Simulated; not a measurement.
Start of a relaxation of (Si,Sn) alloy cell Sn3Si5 (diamond start), prepared with a machine-learned potential:

```
CELL_PARAMETERS angstrom
     -5.91175     5.91298     5.91333
      5.91101    -5.90971     5.90932
      5.91135     5.90931    -5.91006
ATOMIC_POSITIONS crystal
  Si 0.99722 0.23387 0.73256
  Si 0.99972 0.48405 0.48465
  Si 0.99350 0.72425 0.24507
  Si 0.23210 0.99671 0.75448
  Si 0.97508 0.99565 0.97523
  Sn 0.24919 0.27097 0.51957
  Si 0.23270 0.50306 0.24863
  Si 0.52068 0.76016 0.77239
  Si 0.24587 0.74759 0.99599
  Si 0.50447 0.99858 0.50296
  Si 0.50145 0.25397 0.24868
  Si 0.73739 0.49877 0.75106
  Si 0.50390 0.50312 0.99009
  Si 0.76803 0.76731 0.51550
  Si 0.76957 0.01502 0.24731
  Si 0.76696 0.24703 0.01561
  Sn 0.24594 0.49197 0.99375
  Sn 0.25016 0.74425 0.74266
  Sn 0.24316 0.98607 0.49970
  Sn 0.50506 0.24844 0.99296
  Sn 0.23715 0.24512 0.23139
  Si 0.51906 0.52358 0.76964
  Sn 0.50247 0.74313 0.50462
  Si 0.75322 0.00368 0.00266
  Sn 0.50866 0.99994 0.24790
  Sn 0.75801 0.25316 0.75938
  Sn 0.75855 0.50598 0.50543
  Sn 0.99417 0.75470 0.00095
  Sn 0.75366 0.75568 0.25245
  Si 0.99775 0.00323 0.74962
  Si 0.98009 0.24955 0.49818
  Si 0.99507 0.49143 0.24894
```

All values below come from PBE (plane waves to 420 eV, PAW). No spin–orbit coupling. Its k-point mesh 3×3×3, Fermi–Dirac width 0.01 eV.

Held fixed: nothing of the cell; free forces relaxed under 0.03 eV/Å.

Task: What does it relax into, and how much energy is released?

Result: The energy falls by 0.125 eV, and the end has space group P1.

```
CELL_PARAMETERS angstrom
     -5.90663     5.91908     5.90897
      5.91032    -5.90543     5.89900
      5.90688     5.90568    -5.89532
ATOMIC_POSITIONS crystal
  Si 0.99266 0.23358 0.72813
  Si 0.99830 0.48334 0.48675
  Si 0.99648 0.72338 0.24709
  Si 0.23122 0.99529 0.75329
  Si 0.98163 0.99933 0.97942
  Sn 0.25260 0.26762 0.51651
  Si 0.23553 0.50251 0.24777
  Si 0.52252 0.76233 0.77620
  Si 0.24654 0.74834 0.99720
  Si 0.50126 0.99870 0.50352
  Si 0.49896 0.25482 0.24736
  Si 0.73618 0.49993 0.75230
  Si 0.50540 0.50627 0.99292
  Si 0.76509 0.76575 0.51282
  Si 0.77004 0.01545 0.24784
  Si 0.76519 0.24566 0.01367
  Sn 0.24353 0.49275 0.99000
  Sn 0.24974 0.74413 0.74604
  Sn 0.24266 0.98447 0.50082
  Sn 0.50317 0.24952 0.99444
  Sn 0.23964 0.24842 0.23335
  Si 0.51618 0.52251 0.76964
  Sn 0.50350 0.74843 0.50814
  Si 0.75870 0.00614 0.00453
  Sn 0.50646 0.00210 0.24873
  Sn 0.75304 0.25062 0.75627
  Sn 0.75403 0.50451 0.50340
  Sn 0.99491 0.75113 0.99953
  Sn 0.75773 0.75637 0.25300
  Si 0.99390 0.00139 0.74560
  Si 0.98705 0.24844 0.49499
  Si 0.99617 0.48678 0.24875
```
